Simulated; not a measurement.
Base system: CuI in the zinc blende structure (space group F-43m, No. 216; a = 6.0778 Å). Axes: x, y, z lie along the cube axes.

(Cell as relaxed with PBE.)

Levels (PAW, earlier PAW set): PBE (420 eV, without spin-orbit coupling); PBEsol (420 eV, no spin-orbit coupling).

Each level relaxes its own structure.

```json
[
 {"base": "volume per atom", "PBE": "28.06 Å³", "PBEsol": "26.19 Å³"},
 {"base": "lattice parameter a", "PBE": "11.485 bohr", "PBEsol": "11.223 bohr"},
 {"base": "band gap", "PBE": "1.10 eV", "PBEsol": "1.17 eV"}
]
```

Now apply this change: the symmetric strain tensor [0.0094 -0.0030 -0.0029; -0.0030 -0.0238 0.0013; -0.0029 0.0013 -0.0073], atoms relaxed at fixed cell.

```json
[
 {"quantity": "band gap", "PBE": "1.13 eV", "PBEsol": "…"},
 {"quantity": "stress (xx, yy, zz, yz, xz, xy; compression positive)", "PBE": "(0.60, 1.19, 0.92, -0.06, 0.13, 0.14) GPa", "PBEsol": "…"},
 {"quantity": "gap character", "PBE": "direct at Γ", "PBEsol": "…"}
]
```

Problem. What does PBEsol give?

Solution. 
- band gap, PBEsol: 1.20 eV
- stress (xx, yy, zz, yz, xz, xy; compression positive), PBEsol: (0.81, 1.44, 1.15, -0.06, 0.14, 0.15) GPa
- gap character, PBEsol: direct at Γ

PBE's band gap lies 0.07 eV below PBEsol's; the two agree on the gap character. Neither level is exact; PBEsol is the comparison here, not a measurement.

Spin-orbit coupling, missing from the scalar runs, can matter with I. Stability against distortions was not tested. All final runs are without spin polarisation. Labels are those of the standard path for the cell's own space group.
